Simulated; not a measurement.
A thermal frame of Li3OCl (antiperovskite; a metastable compound), cell Li81Cl27O27, with the crystal as the starting point [in the run: it stayed crystalline; mean temperature 296 K (target 300 K); density 1.99 g/cm³], from MD with PBE at 300 K. Method: PBE (plane waves, PAW).

```
Quantity                                           Value
-----------------  -------------------------------------
plane-wave cutoff                                 420 eV
k-points                                          Γ only
Fermi-Dirac width                               0.026 eV
spin               not polarised; no spin-orbit coupling
```

A check of the k-sampling: on the last frame of the same run a denser mesh moved the PBE forces by 0.002 eV/Å rms, the static pressure by -0.06 GPa and the free energy by -2 meV/atom.

```yaml
crystal:
  lattice:
    - [11.76740, 0.00000, 0.00000]
    - [0.00000, 11.76740, 0.00000]
    - [0.00000, 0.00000, 11.76740]
  atoms:
    - { symbol: O, position: [0.17681, 0.15451, 0.18371] }
    - { symbol: Cl, position: [0.00922, 0.98960, 0.99986] }
    - { symbol: Li, position: [0.16336, 0.13756, 0.99020] }
    - { symbol: Li, position: [0.16138, 0.00348, 0.19277] }
    - { symbol: Li, position: [0.00916, 0.16877, 0.18327] }
    - { symbol: O, position: [0.17647, 0.16740, 0.50670] }
    - { symbol: Cl, position: [0.00920, 0.98714, 0.33052] }
    - { symbol: Li, position: [0.18712, 0.18331, 0.34729] }
    - { symbol: Li, position: [0.15122, 0.99802, 0.49157] }
    - { symbol: Li, position: [0.00217, 0.17224, 0.50429] }
    - { symbol: O, position: [0.17042, 0.14846, 0.83008] }
    - { symbol: Cl, position: [0.00448, 0.00360, 0.65779] }
    - { symbol: Li, position: [0.17915, 0.16389, 0.67528] }
    - { symbol: Li, position: [0.17585, 0.98608, 0.83310] }
    - { symbol: Li, position: [0.00411, 0.15898, 0.84368] }
    - { symbol: O, position: [0.17121, 0.47790, 0.16107] }
    - { symbol: Cl, position: [0.99914, 0.31636, 0.98618] }
    - { symbol: Li, position: [0.16122, 0.48253, 0.00128] }
    - { symbol: Li, position: [0.17370, 0.32837, 0.16362] }
    - { symbol: Li, position: [0.01052, 0.49683, 0.16855] }
    - { symbol: O, position: [0.18298, 0.50998, 0.49722] }
    - { symbol: Cl, position: [0.00225, 0.33116, 0.34849] }
    - { symbol: Li, position: [0.16976, 0.50804, 0.32675] }
    - { symbol: Li, position: [0.18137, 0.34512, 0.50218] }
    - { symbol: Li, position: [0.00309, 0.49181, 0.49051] }
    - { symbol: O, position: [0.18910, 0.48627, 0.83200] }
    - { symbol: Cl, position: [0.01365, 0.34561, 0.67343] }
    - { symbol: Li, position: [0.17302, 0.49188, 0.68655] }
    - { symbol: Li, position: [0.17839, 0.32989, 0.81479] }
    - { symbol: Li, position: [0.99149, 0.48169, 0.83445] }
    - { symbol: O, position: [0.16958, 0.81996, 0.17367] }
    - { symbol: Cl, position: [0.00938, 0.65400, 0.99658] }
    - { symbol: Li, position: [0.13891, 0.82123, 0.99723] }
    - { symbol: Li, position: [0.20282, 0.65634, 0.15993] }
    - { symbol: Li, position: [0.00474, 0.80320, 0.18604] }
    - { symbol: O, position: [0.17862, 0.83193, 0.50870] }
    - { symbol: Cl, position: [0.01350, 0.64846, 0.31909] }
    - { symbol: Li, position: [0.19246, 0.82782, 0.34603] }
    - { symbol: Li, position: [0.17690, 0.66887, 0.51699] }
    - { symbol: Li, position: [0.98861, 0.81972, 0.50473] }
    - { symbol: O, position: [0.17012, 0.82240, 0.82772] }
    - { symbol: Cl, position: [0.00267, 0.66649, 0.67995] }
    - { symbol: Li, position: [0.17813, 0.83965, 0.66874] }
    - { symbol: Li, position: [0.18182, 0.66424, 0.82585] }
    - { symbol: Li, position: [0.00337, 0.82767, 0.82141] }
    - { symbol: O, position: [0.50642, 0.15471, 0.15628] }
    - { symbol: Cl, position: [0.32397, 0.99987, 0.99977] }
    - { symbol: Li, position: [0.50776, 0.15390, 0.99250] }
    - { symbol: Li, position: [0.49117, 0.99829, 0.18165] }
    - { symbol: Li, position: [0.33777, 0.16051, 0.15515] }
    - { symbol: O, position: [0.49732, 0.15817, 0.49688] }
    - { symbol: Cl, position: [0.34796, 0.99005, 0.31434] }
    - { symbol: Li, position: [0.47616, 0.17504, 0.32006] }
    - { symbol: Li, position: [0.50233, 0.00216, 0.47226] }
    - { symbol: Li, position: [0.33413, 0.15227, 0.53036] }
    - { symbol: O, position: [0.50539, 0.14339, 0.82806] }
    - { symbol: Cl, position: [0.33630, 0.00069, 0.66318] }
    - { symbol: Li, position: [0.49873, 0.14287, 0.65095] }
    - { symbol: Li, position: [0.50213, 0.99160, 0.81933] }
    - { symbol: Li, position: [0.33759, 0.14904, 0.84569] }
    - { symbol: O, position: [0.51058, 0.49846, 0.15740] }
    - { symbol: Cl, position: [0.34596, 0.32084, 0.98972] }
    - { symbol: Li, position: [0.51172, 0.51217, 0.99095] }
    - { symbol: Li, position: [0.52526, 0.33972, 0.15679] }
    - { symbol: Li, position: [0.35172, 0.49704, 0.12960] }
    - { symbol: O, position: [0.49146, 0.48948, 0.50128] }
    - { symbol: Cl, position: [0.32266, 0.32098, 0.34461] }
    - { symbol: Li, position: [0.48994, 0.49151, 0.33416] }
    - { symbol: Li, position: [0.48471, 0.31964, 0.49038] }
    - { symbol: Li, position: [0.34208, 0.51049, 0.52001] }
    - { symbol: O, position: [0.50854, 0.49623, 0.82765] }
    - { symbol: Cl, position: [0.33063, 0.31130, 0.66025] }
    - { symbol: Li, position: [0.51561, 0.49161, 0.66317] }
    - { symbol: Li, position: [0.49488, 0.32083, 0.82301] }
    - { symbol: Li, position: [0.35393, 0.48709, 0.83893] }
    - { symbol: O, position: [0.50682, 0.83230, 0.16230] }
    - { symbol: Cl, position: [0.34456, 0.66230, 0.99630] }
    - { symbol: Li, position: [0.51533, 0.82960, 0.99756] }
    - { symbol: Li, position: [0.49372, 0.66410, 0.18577] }
    - { symbol: Li, position: [0.34431, 0.84005, 0.15824] }
    - { symbol: O, position: [0.49851, 0.81811, 0.49383] }
    - { symbol: Cl, position: [0.34498, 0.64479, 0.31520] }
    - { symbol: Li, position: [0.50510, 0.83965, 0.33114] }
    - { symbol: Li, position: [0.50371, 0.65927, 0.48286] }
    - { symbol: Li, position: [0.34921, 0.83315, 0.51219] }
    - { symbol: O, position: [0.50102, 0.83471, 0.82838] }
    - { symbol: Cl, position: [0.35356, 0.67019, 0.67959] }
    - { symbol: Li, position: [0.52025, 0.84454, 0.65663] }
    - { symbol: Li, position: [0.50544, 0.67628, 0.81511] }
    - { symbol: Li, position: [0.34016, 0.81685, 0.81786] }
    - { symbol: O, position: [0.83920, 0.16691, 0.17159] }
    - { symbol: Cl, position: [0.68592, 0.98884, 0.97066] }
    - { symbol: Li, position: [0.85186, 0.16208, 0.99333] }
    - { symbol: Li, position: [0.84709, 0.99426, 0.15231] }
    - { symbol: Li, position: [0.68589, 0.16268, 0.16960] }
    - { symbol: O, position: [0.83436, 0.16684, 0.49813] }
    - { symbol: Cl, position: [0.66677, 0.99298, 0.33179] }
    - { symbol: Li, position: [0.84157, 0.18714, 0.33967] }
    - { symbol: Li, position: [0.83541, 0.99092, 0.48854] }
    - { symbol: Li, position: [0.66659, 0.16808, 0.48801] }
    - { symbol: O, position: [0.84291, 0.15681, 0.83064] }
    - { symbol: Cl, position: [0.65748, 0.98405, 0.64925] }
    - { symbol: Li, position: [0.83042, 0.13911, 0.66152] }
    - { symbol: Li, position: [0.85375, 0.98489, 0.83995] }
    - { symbol: Li, position: [0.66236, 0.14500, 0.84200] }
    - { symbol: O, position: [0.83402, 0.49891, 0.16309] }
    - { symbol: Cl, position: [0.67381, 0.32757, 0.98973] }
    - { symbol: Li, position: [0.83429, 0.50630, 0.99013] }
    - { symbol: Li, position: [0.83977, 0.33229, 0.15690] }
    - { symbol: Li, position: [0.67697, 0.51692, 0.15526] }
    - { symbol: O, position: [0.83683, 0.49401, 0.50254] }
    - { symbol: Cl, position: [0.68212, 0.33508, 0.33020] }
    - { symbol: Li, position: [0.81832, 0.49458, 0.34006] }
    - { symbol: Li, position: [0.83058, 0.32412, 0.50027] }
    - { symbol: Li, position: [0.66450, 0.46373, 0.48972] }
    - { symbol: O, position: [0.83659, 0.49563, 0.82611] }
    - { symbol: Cl, position: [0.67865, 0.33148, 0.66363] }
    - { symbol: Li, position: [0.84472, 0.49008, 0.66438] }
    - { symbol: Li, position: [0.82237, 0.32095, 0.81913] }
    - { symbol: Li, position: [0.67075, 0.49045, 0.82272] }
    - { symbol: O, position: [0.84022, 0.82984, 0.17565] }
    - { symbol: Cl, position: [0.67488, 0.67887, 0.00098] }
    - { symbol: Li, position: [0.82626, 0.81006, 0.00117] }
    - { symbol: Li, position: [0.84692, 0.66126, 0.18246] }
    - { symbol: Li, position: [0.68151, 0.83565, 0.15658] }
    - { symbol: O, position: [0.83845, 0.82046, 0.49920] }
    - { symbol: Cl, position: [0.68138, 0.65737, 0.32450] }
    - { symbol: Li, position: [0.83302, 0.82534, 0.32840] }
    - { symbol: Li, position: [0.84209, 0.66516, 0.51848] }
    - { symbol: Li, position: [0.67242, 0.80999, 0.47812] }
    - { symbol: O, position: [0.84506, 0.82917, 0.83514] }
    - { symbol: Cl, position: [0.67423, 0.67147, 0.66441] }
    - { symbol: Li, position: [0.83406, 0.83439, 0.67179] }
    - { symbol: Li, position: [0.85215, 0.65554, 0.83235] }
    - { symbol: Li, position: [0.68901, 0.83322, 0.81825] }
```

Task: Give the forces on atoms 54, 68, 80, 95, 104, 127 (eV/Å), the static pressure (no kinetic part).

Result: 
```json
[
 {"atom": "Li54", "Fx Fy Fz": "0.156 -0.332 0.181"},
 {"atom": "Li68", "Fx Fy Fz": "-0.132 -0.048 -0.253"},
 {"atom": "Li80", "Fx Fy Fz": "-0.528 -0.067 -0.191"},
 {"atom": "Li95", "Fx Fy Fz": "-0.834 -0.193 -0.096"},
 {"atom": "Li104", "Fx Fy Fz": "-0.121 0.672 0.231"},
 {"atom": "Cl127", "Fx Fy Fz": "-0.404 0.102 0.309"}
]
```
- static pressure (no kinetic part): -0.18 GPa
